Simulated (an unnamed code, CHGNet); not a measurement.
**Ti (hcp), pyramidal I {10-11} plane, cut in the gap of 1.86 Å, slip along 1/3<11-20>**

One fault in a tilted periodic cell of 14 layers (15.634 Å high, held); atoms relax along the normal alone, which with the held height raises the peaks by an amount not tested here. Slip vector 2.939 Å long. Levels: PBE (unnamed code, plane waves, PAW) and the machine-learned potential CHGNet 0.3.0.

Scalar-relativistic, no spin-orbit coupling.

```
fraction of slip  CHGNet γ (mJ/m²)  PBE γ (mJ/m²)
----------------  ----------------  -------------
0.000                            0              0
0.083                           20             82
0.167                           62            ___
0.250                          100            ___
0.333                          137            682
0.417                          167            788
0.500                          177            822
0.583                          167            788
0.667                          137            682
0.750                          100            ___
0.833                           62            ___
0.917                           20             82
```

Problem. Some entries are withheld; supply them.

Solution. 
- 0.167, PBE γ (mJ/m²): 276
- 0.250, PBE γ (mJ/m²): 502
- 0.750, PBE γ (mJ/m²): 503
- 0.833, PBE γ (mJ/m²): 277

At the PBE peak CHGNet gives only about a fifth of the PBE energy.
